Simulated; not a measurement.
Take NbN in the rock salt structure (space group Fm-3m, No. 225; a = 4.4220 Å; relaxed with 0.1 eV smearing) as the base. Axes: x, y, z lie along the cube axes.

All numbers come from PBE, scalar-relativistic without spin-orbit coupling, earlier PAW set.

Base values:

| Property | Result |
|---|---|
| Pressure | 0.0 GPa |

It is then changed as follows: the cell is stretched by 0.86 % along y with no lateral relaxation; the atoms relax in the strained cell.

**Question.** Predict the new pressure.

**Answer.** The pressure (mean of the normal stresses, compression positive) goes from zero to -2.5 GPa.

Whether these cells are dynamically stable was not tested. The final runs are not spin-polarised.
